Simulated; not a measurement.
The starting structures come from a database of crystals and need not be the phases stable at ambient conditions.

# Evanescent states of KSrCO3F (P-6m2, not sure to be the ambient phase, 7 atoms a cell, 16.7 Å³ an atom, -3 GPa at this level) along the normal of (111)

The numbers are results of r2SCAN (plane waves, PAW), not measurements.

The gap is the functional's own. No spin-orbit coupling. Mid-gap values are interpolated on the energy grid.

Energies count from the valence-band top; κ is the least over a 4×4 mesh across the current.

```csv
E (eV),κ (1/Å),where
0.11,0.215,off Γ
0.33,0.346,off Γ
0.55,0.419,off Γ
0.77,0.469,off Γ
0.99,0.499,Γ
1.21,[?],Γ
1.43,[?],Γ
1.65,[?],Γ
1.87,[?],Γ
2.09,[?],Γ
2.31,[?],Γ
2.53,[?],Γ
2.75,[?],Γ
2.97,[?],Γ
3.19,[?],Γ
3.41,[?],Γ
3.63,0.381,Γ
3.85,0.343,Γ
4.07,0.297,Γ
4.29,0.238,Γ
4.51,0.152,Γ
```

Question: Complete the blanks.

Answer: 
- 1.21, κ (1/Å): 0.513
- 1.43, κ (1/Å): 0.520
- 1.65, κ (1/Å): 0.522
- 1.87, κ (1/Å): 0.520
- 2.09, κ (1/Å): 0.516
- 2.31, κ (1/Å): 0.507
- 2.53, κ (1/Å): 0.496
- 2.75, κ (1/Å): 0.481
- 2.97, κ (1/Å): 0.462
- 3.19, κ (1/Å): 0.439
- 3.41, κ (1/Å): 0.412
